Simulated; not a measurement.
Consider this model of molten Hf$_{17}$O$_{36}$Al. The frame is taken from the liquid, at a set temperature of 3300 K (mean kinetic temperature of the stretch 2972 K), run with the CHGNet potential and a short-range wall. O atoms were pushed apart under 1.9 Å during the dynamics, to hinder bonds among them. The volume is set by the preparation, not predicted. It is a model cell: composition and starting density were chosen by hand, and all elements were melted together. Formal charges leave 1 hole over. Levels lie close to the Fermi energy in this frame, and no moments were tried. The stretch lasted under a few ps.

```yaml
crystal:
  lattice:
    - [8.86003, 0.00000, 0.00000]
    - [0.00000, 8.86003, 0.00000]
    - [0.00000, 0.00000, 8.86003]
  atoms:
    - { symbol: Hf, position: [0.75678, 0.42205, 0.81957] }
    - { symbol: Hf, position: [0.20676, 0.71704, 0.97930] }
    - { symbol: Hf, position: [0.53409, 0.40249, 0.11063] }
    - { symbol: Hf, position: [0.98434, 0.09734, 0.62332] }
    - { symbol: Hf, position: [0.54350, 0.83983, 0.84365] }
    - { symbol: Hf, position: [0.72219, 0.66940, 0.56712] }
    - { symbol: Hf, position: [0.36431, 0.18724, 0.60859] }
    - { symbol: Hf, position: [0.97138, 0.49047, 0.19390] }
    - { symbol: Hf, position: [0.42873, 0.09178, 0.21454] }
    - { symbol: Hf, position: [0.40277, 0.49139, 0.70453] }
    - { symbol: Hf, position: [0.19483, 0.23979, 0.95844] }
    - { symbol: Hf, position: [0.54585, 0.76943, 0.23439] }
    - { symbol: Hf, position: [0.83993, 0.13719, 0.02862] }
    - { symbol: Hf, position: [0.88631, 0.74323, 0.88362] }
    - { symbol: Hf, position: [0.27270, 0.81335, 0.58756] }
    - { symbol: Hf, position: [0.74415, 0.26065, 0.38660] }
    - { symbol: Hf, position: [0.08384, 0.94680, 0.24774] }
    - { symbol: O, position: [0.41250, 0.27357, 0.85371] }
    - { symbol: O, position: [0.85071, 0.90828, 0.67011] }
    - { symbol: O, position: [0.95533, 0.55320, 0.97985] }
    - { symbol: O, position: [0.69239, 0.65056, 0.83736] }
    - { symbol: O, position: [0.60699, 0.02794, 0.09140] }
    - { symbol: O, position: [0.44818, 0.96327, 0.70497] }
    - { symbol: O, position: [0.01186, 0.90489, 0.02700] }
    - { symbol: O, position: [0.46392, 0.92207, 0.38519] }
    - { symbol: O, position: [0.44028, 0.57509, 0.91523] }
    - { symbol: O, position: [0.83786, 0.51358, 0.43315] }
    - { symbol: O, position: [0.74794, 0.19382, 0.58717] }
    - { symbol: O, position: [0.89591, 0.03633, 0.24691] }
    - { symbol: O, position: [0.73585, 0.41149, 0.18762] }
    - { symbol: O, position: [0.61496, 0.41783, 0.63212] }
    - { symbol: O, position: [0.37168, 0.85070, 0.04834] }
    - { symbol: O, position: [0.69686, 0.77996, 0.40188] }
    - { symbol: O, position: [0.18517, 0.10690, 0.76025] }
    - { symbol: O, position: [0.94471, 0.56536, 0.69463] }
    - { symbol: O, position: [0.17241, 0.77983, 0.79204] }
    - { symbol: O, position: [0.24922, 0.36806, 0.60177] }
    - { symbol: O, position: [0.22069, 0.47242, 0.88871] }
    - { symbol: O, position: [0.06325, 0.92633, 0.47709] }
    - { symbol: O, position: [0.46261, 0.69548, 0.64953] }
    - { symbol: O, position: [0.20514, 0.63397, 0.49658] }
    - { symbol: O, position: [0.66087, 0.27778, 0.96562] }
    - { symbol: O, position: [0.26125, 0.03741, 0.50943] }
    - { symbol: O, position: [0.35471, 0.29255, 0.17208] }
    - { symbol: O, position: [0.50080, 0.22407, 0.41553] }
    - { symbol: O, position: [0.00466, 0.29922, 0.09157] }
    - { symbol: O, position: [0.71232, 0.70597, 0.06579] }
    - { symbol: O, position: [0.12793, 0.65843, 0.16876] }
    - { symbol: O, position: [0.88235, 0.21819, 0.81248] }
    - { symbol: O, position: [0.22481, 0.08228, 0.12374] }
    - { symbol: O, position: [0.47189, 0.58097, 0.31715] }
    - { symbol: O, position: [0.97587, 0.29881, 0.53912] }
    - { symbol: O, position: [0.71512, 0.99465, 0.85161] }
    - { symbol: Al, position: [0.03468, 0.48888, 0.54516] }
```

Method: PBE, scalar-relativistic without spin-orbit coupling (plane waves to 420 eV, PAW). Sampling: the zone centre alone; Fermi-Dirac width 0.1 eV; no spin polarisation, though the count of electrons is odd. One k-point is coarse where levels lie close to the Fermi energy, as here: forces can move by some tenths of an eV/Å on a denser mesh.

Problem. What static pressure (without the ions' kinetic part) does the frame have on this sampling and cutoff?

Solution. 52.5 kbar

Problem. What forces act on the atoms?

Solution. 
| atom | Fx | Fy | Fz |
|---|---|---|---|
| Hf1 | 1.18 | -2.19 | -2.06 |
| Hf2 | 4.80 | -4.21 | 2.52 |
| Hf3 | -3.69 | 5.04 | -1.94 |
| Hf4 | -0.18 | -1.64 | 1.55 |
| Hf5 | -0.02 | 0.76 | 3.66 |
| Hf6 | 0.82 | -1.66 | 0.83 |
| Hf7 | 3.46 | -2.84 | 2.32 |
| Hf8 | -1.48 | 2.52 | -0.58 |
| Hf9 | 1.86 | -3.55 | 3.29 |
| Hf10 | -1.52 | -1.09 | 3.18 |
| Hf11 | 3.27 | 2.26 | -4.01 |
| Hf12 | 1.33 | -1.30 | -0.52 |
| Hf13 | -3.85 | -3.10 | -2.18 |
| Hf14 | -0.02 | 3.33 | 0.37 |
| Hf15 | 0.10 | 4.02 | -0.77 |
| Hf16 | -1.21 | -0.46 | 4.50 |
| Hf17 | 0.95 | -2.00 | 0.53 |
| O18 | -0.83 | -0.30 | -0.69 |
| O19 | 0.18 | -3.06 | 0.28 |
| O20 | -1.22 | -0.13 | -0.36 |
| O21 | 0.17 | -0.76 | -5.19 |
| O22 | 0.08 | 1.26 | 2.21 |
| O23 | -0.93 | 1.18 | -0.53 |
| O24 | -0.66 | -1.29 | -1.18 |
| O25 | -1.49 | -0.19 | -2.98 |
| O26 | 1.88 | 0.92 | 2.36 |
| O27 | 2.01 | -0.22 | -1.71 |
| O28 | -0.26 | -2.09 | -2.04 |
| O29 | -2.62 | 3.71 | 0.31 |
| O30 | 2.56 | -0.97 | 1.89 |
| O31 | -0.01 | 2.34 | 1.55 |
| O32 | 1.82 | -0.32 | 0.10 |
| O33 | 0.87 | 1.64 | -1.62 |
| O34 | -2.33 | 1.09 | 1.83 |
| O35 | -2.88 | 1.60 | 2.02 |
| O36 | -1.98 | 1.87 | -6.01 |
| O37 | -1.53 | 1.35 | -1.30 |
| O38 | -2.55 | -0.72 | 0.62 |
| O39 | -2.44 | -1.93 | -1.07 |
| O40 | 2.48 | 1.20 | -0.81 |
| O41 | -2.64 | -2.55 | -0.09 |
| O42 | 0.98 | 1.38 | -0.22 |
| O43 | -0.38 | 1.11 | -2.42 |
| O44 | 0.07 | 2.74 | -1.03 |
| O45 | 2.14 | 0.08 | -2.31 |
| O46 | 0.33 | -1.21 | 0.84 |
| O47 | -0.20 | 1.67 | 2.87 |
| O48 | -2.22 | -0.44 | 4.83 |
| O49 | 2.56 | 0.93 | 2.28 |
| O50 | -2.36 | -1.72 | 0.84 |
| O51 | 0.93 | -0.71 | -2.47 |
| O52 | 1.70 | 0.76 | -3.25 |
| O53 | 0.53 | -2.00 | 1.84 |
| Al54 | 2.45 | -0.11 | -0.09 |
(forces in eV/Å)
